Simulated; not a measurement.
**A computed series for Yb: response to strain**

The parent structure is Yb in the fcc (Cu type) structure (space group Fm-3m, No. 225).

```
Yb
1.0
    0.00000     2.53459     2.53459
    2.53459     0.00000     2.53459
    2.53459     2.53459     0.00000
Yb
1
Direct
  0.00000   0.00000   0.00000
```

Cartesian axes are those of the cell as printed.

Strains are applied to the cell and any free atomic positions relax; under biaxial strain the out-of-plane vector relaxes too.

Calculations: DFT with PBEsol, PAW potentials and a 420 eV plane-wave cutoff, no spin-orbit coupling.

Candidates:
(a) isotropic strain −4.69 %
(b) biaxial strain −1.34 %, plane normal [110], relaxed out of plane
(c) biaxial strain −4.66 %, plane normal [110], relaxed out of plane

Notes on the quantities. energy relative to the base: free energy F.

Q: Order them by energy relative to the base, highest first.

A: (a) isotropic strain −4.69 % (+47 meV/atom), (c) biaxial strain −4.66 %, plane normal [110], relaxed out of plane (+23 meV/atom), (b) biaxial strain −1.34 %, plane normal [110], relaxed out of plane (+1.9 meV/atom)

The state of the 4f shell was not checked for lower solutions. Stability against distortions was not tested. Starting moments died away, wholly or in part, for the base; another magnetic solution may exist. All final runs are without spin polarisation.
